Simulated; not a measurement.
This concerns the energy of the reaction as written. Reaction: cell B + 32 NiSi (Pnma) → cell A + 64 Si (diamond). The sign is products less reactants.

Cell A: a supercell of 64 sites of NiSi (Pnma) with P on a Si site (6 Ni at 2.22–2.38 Å); an odd number of electrons; spin state with PBE: no moments, k-point mesh 4×2×2.
```
CELL_PARAMETERS angstrom
      6.74586     0.00000     0.00000
      0.00000    10.31419     0.00000
      0.00000     0.00000    11.24233
ATOMIC_POSITIONS crystal
  Si 0.37284 0.41174 0.29048
  Si 0.12500 0.08922 0.20842
  Si 0.12500 0.33953 0.04184
  Si 0.37323 0.15893 0.45685
  Ni 0.12500 0.25441 0.34457
  Ni 0.37487 0.24578 0.15636
  Ni 0.37516 0.49595 0.09369
  Ni 0.12500 0.00312 0.40613
  Si 0.37595 0.41085 0.79269
  Si 0.12500 0.09277 0.70584
  Si 0.12500 0.33825 0.54374
  Si 0.37428 0.16088 0.95833
  Ni 0.12500 0.25469 0.84257
  Ni 0.38473 0.24736 0.65405
  Ni 0.37836 0.49428 0.59374
  Ni 0.12500 0.00489 0.90548
  Si 0.37547 0.91080 0.29198
  Si 0.12500 0.58918 0.20831
  Si 0.12500 0.83961 0.04139
  Si 0.37456 0.66054 0.45845
  Ni 0.12500 0.75408 0.34392
  Ni 0.37462 0.74588 0.15634
  Ni 0.37507 0.99599 0.09422
  Ni 0.12500 0.50391 0.40711
  Si 0.37412 0.91098 0.79179
  Si 0.12500 0.58756 0.70708
  Si 0.12500 0.83905 0.54204
  Si 0.37504 0.66126 0.95823
  Ni 0.12500 0.75371 0.84324
  Ni 0.37445 0.74544 0.65624
  Ni 0.37525 0.99627 0.59389
  Ni 0.12500 0.50423 0.90567
  Si 0.87716 0.41174 0.29048
  Si 0.62500 0.08983 0.20883
  Si 0.62500 0.33890 0.04190
  Si 0.87677 0.15893 0.45685
  Ni 0.62500 0.25492 0.34577
  Ni 0.87513 0.24578 0.15636
  Ni 0.87484 0.49595 0.09369
  Ni 0.62500 0.00485 0.40657
  Si 0.87405 0.41085 0.79269
  Si 0.62500 0.08643 0.71027
  P  0.62500 0.34082 0.53827
  Si 0.87572 0.16088 0.95833
  Ni 0.62500 0.25387 0.84482
  Ni 0.86527 0.24736 0.65405
  Ni 0.87164 0.49428 0.59374
  Ni 0.62500 0.00397 0.90679
  Si 0.87453 0.91080 0.29198
  Si 0.62500 0.58923 0.20819
  Si 0.62500 0.83912 0.04238
  Si 0.87544 0.66054 0.45845
  Ni 0.62500 0.75369 0.34416
  Ni 0.87538 0.74588 0.15634
  Ni 0.87493 0.99599 0.09422
  Ni 0.62500 0.50174 0.40675
  Si 0.87588 0.91098 0.79179
  Si 0.62500 0.59011 0.71011
  Si 0.62500 0.83865 0.54180
  Si 0.87496 0.66126 0.95823
  Ni 0.62500 0.75509 0.84415
  Ni 0.87555 0.74544 0.65624
  Ni 0.87475 0.99627 0.59389
  Ni 0.62500 0.50473 0.90721
```

Cell B: a supercell of 64 sites of Si (diamond, Fd-3m) with P on a Si site (4 Si at 2.37 Å); an odd number of electrons; spin state with PBE: no moments, k-point mesh 2×2×2.
```yaml
crystal:
  lattice:
    - [10.93998, 0.00000, 0.00000]
    - [0.00000, 10.93998, 0.00000]
    - [0.00000, 0.00000, 10.93998]
  atoms:
    - { symbol: Si, position: [0.12482, 0.37482, 0.12517] }
    - { symbol: Si, position: [0.99992, 0.00008, 0.24992] }
    - { symbol: Si, position: [0.12482, 0.12517, 0.37482] }
    - { symbol: Si, position: [0.99992, 0.24992, 0.00008] }
    - { symbol: Si, position: [0.37647, 0.37544, 0.37544] }
    - { symbol: Si, position: [0.24984, 0.99929, 0.99929] }
    - { symbol: Si, position: [0.37500, 0.12500, 0.12500] }
    - { symbol: Si, position: [0.24984, 0.25071, 0.25071] }
    - { symbol: Si, position: [0.12544, 0.37544, 0.62647] }
    - { symbol: Si, position: [0.00071, 0.99929, 0.75016] }
    - { symbol: Si, position: [0.12482, 0.12483, 0.87518] }
    - { symbol: Si, position: [0.00071, 0.25071, 0.49984] }
    - { symbol: Si, position: [0.37353, 0.37544, 0.87456] }
    - { symbol: Si, position: [0.24985, 0.00068, 0.49985] }
    - { symbol: Si, position: [0.37500, 0.12500, 0.62500] }
    - { symbol: Si, position: [0.24985, 0.24932, 0.75015] }
    - { symbol: Si, position: [0.12482, 0.87518, 0.12483] }
    - { symbol: Si, position: [0.00071, 0.49984, 0.25071] }
    - { symbol: Si, position: [0.12544, 0.62647, 0.37544] }
    - { symbol: Si, position: [0.00071, 0.75016, 0.99929] }
    - { symbol: Si, position: [0.37353, 0.87456, 0.37544] }
    - { symbol: Si, position: [0.24985, 0.49985, 0.00068] }
    - { symbol: Si, position: [0.37500, 0.62500, 0.12500] }
    - { symbol: Si, position: [0.24985, 0.75015, 0.24932] }
    - { symbol: Si, position: [0.12544, 0.87456, 0.62353] }
    - { symbol: Si, position: [0.99932, 0.49985, 0.75015] }
    - { symbol: Si, position: [0.12544, 0.62353, 0.87456] }
    - { symbol: Si, position: [0.99932, 0.75015, 0.49985] }
    - { symbol: Si, position: [0.37647, 0.87456, 0.87456] }
    - { symbol: Si, position: [0.24992, 0.49992, 0.49992] }
    - { symbol: P, position: [0.37500, 0.62500, 0.62500] }
    - { symbol: Si, position: [0.24992, 0.75008, 0.75008] }
    - { symbol: Si, position: [0.62518, 0.37482, 0.12483] }
    - { symbol: Si, position: [0.50016, 0.99929, 0.25071] }
    - { symbol: Si, position: [0.62518, 0.12483, 0.37482] }
    - { symbol: Si, position: [0.50016, 0.25071, 0.99929] }
    - { symbol: Si, position: [0.87517, 0.37482, 0.37482] }
    - { symbol: Si, position: [0.75008, 0.00008, 0.00008] }
    - { symbol: Si, position: [0.87500, 0.12500, 0.12500] }
    - { symbol: Si, position: [0.75008, 0.24992, 0.24992] }
    - { symbol: Si, position: [0.62456, 0.37544, 0.62353] }
    - { symbol: Si, position: [0.50015, 0.00068, 0.75015] }
    - { symbol: Si, position: [0.62518, 0.12517, 0.87518] }
    - { symbol: Si, position: [0.50015, 0.24932, 0.49985] }
    - { symbol: Si, position: [0.87483, 0.37482, 0.87518] }
    - { symbol: Si, position: [0.74929, 0.99929, 0.49984] }
    - { symbol: Si, position: [0.87500, 0.12500, 0.62500] }
    - { symbol: Si, position: [0.74929, 0.25071, 0.75016] }
    - { symbol: Si, position: [0.62518, 0.87518, 0.12517] }
    - { symbol: Si, position: [0.50015, 0.49985, 0.24932] }
    - { symbol: Si, position: [0.62456, 0.62353, 0.37544] }
    - { symbol: Si, position: [0.50015, 0.75015, 0.00068] }
    - { symbol: Si, position: [0.87483, 0.87518, 0.37482] }
    - { symbol: Si, position: [0.74929, 0.49984, 0.99929] }
    - { symbol: Si, position: [0.87500, 0.62500, 0.12500] }
    - { symbol: Si, position: [0.74929, 0.75016, 0.25071] }
    - { symbol: Si, position: [0.62456, 0.87456, 0.62647] }
    - { symbol: Si, position: [0.50008, 0.49992, 0.75008] }
    - { symbol: Si, position: [0.62456, 0.62647, 0.87456] }
    - { symbol: Si, position: [0.50008, 0.75008, 0.49992] }
    - { symbol: Si, position: [0.87517, 0.87518, 0.87518] }
    - { symbol: Si, position: [0.75068, 0.49985, 0.49985] }
    - { symbol: Si, position: [0.87500, 0.62500, 0.62500] }
    - { symbol: Si, position: [0.75068, 0.75015, 0.75015] }
```

Reference: Si (diamond, Fd-3m), 64 atoms in the cell, the relaxed perfect crystal repeated, atoms not moved again, k-point mesh 2×2×2 on the run's own vectors.

Reference: NiSi (Pnma), 64 atoms in the cell, the relaxed perfect crystal repeated, atoms not moved again; spin state with PBE: no moments, k-point mesh 4×2×2 on the run's own vectors.

Computed with an electronic-structure code (plane waves, PAW), the program's default PAW set, cutoff 420 eV, 500 eV for r2SCAN. The structures are at rest with PBE, within the held lattices; other levels are single points on them. Neutral cells; Fermi-Dirac smearing of at most 0.05 eV in the solids, energies taken to zero width. The lattices are those relaxed with PBE, so at other levels the solids can be strained, which adds to the spread. Larger cells are relaxed from a start prepared with the learned potential CHGNet, on a coarser mesh till forces fall under 0.03 eV/Å, which some starts already meet. A dispersion term (D3(BJ), or D4 for r2SCAN) was computed beside these levels and is taken off wherever the name lacks it. The PAW files were made for PBE and serve at the other functionals too. Space groups of crystals are read within 0.01 Å. No zero-point or thermal terms. No structure search was made; lower ones may exist. Values are for these cell sizes. Cell A has symmetry Pm within 0.02 Å and got no random move, so less symmetric positions, which may lie lower, weren't tried.

Levels: PBE, PBE+D3(BJ), r2SCAN, r2SCAN+D4.

Q: Is the change downhill or uphill at each level?

A: too close to call: PBE (-0.01), PBE+D3(BJ) (-0.04); downhill: r2SCAN (-0.13), r2SCAN+D4 (-0.13) (values in eV; within 0.05 eV of zero counts as too close to call). The levels shown span 0.12 eV, from r2SCAN (-0.13) to PBE (-0.01).

The program is a code for electronic structure.
